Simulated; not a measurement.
Results of r²SCAN (PAW) for SiS2 (model structure, started from the SiS2 type, Ibam, No. 72, 6 atoms in the cell).

Settings: plane-wave cutoff 560 eV, 8×8×8 k mesh, Fermi–Dirac smearing 0.01 eV, scalar-relativistic PAW data made under PBE.

Cell (relaxed at this level):

```xyz
6
Lattice="-2.9002 4.9472 2.7729 2.9002 -4.9472 2.7729 2.9002 4.9472 -2.7729" Properties=species:S:1:pos:R:3 pbc="T T T"
S      1.7415     3.8117     2.7729
S      1.1588    -1.1356     2.7729
S      1.7415     6.0828     0.0000
S      1.1588     1.1356     0.0000
Si     0.0000     0.0000     4.1594
Si     0.0000     0.0000     1.3865
```

Problem. Estimate the band gap, smallest direct gap on the k points sampled and direct gap at Γ that the calculation returns.

Solution. 
* **band gap**: 3.30 eV (indirect)
* **smallest direct gap on the k points sampled**: 3.61 eV
* **direct gap at Γ**: 4.50 eV

Static lattice: no zero-point or thermal effects.

Cost on a shared machine: very roughly 50 core-seconds.

A model structure was made by putting elements into a prototype or built by hand; here it ended with the formula and space group of a phase in our tables.

The program is an electronic-structure code.
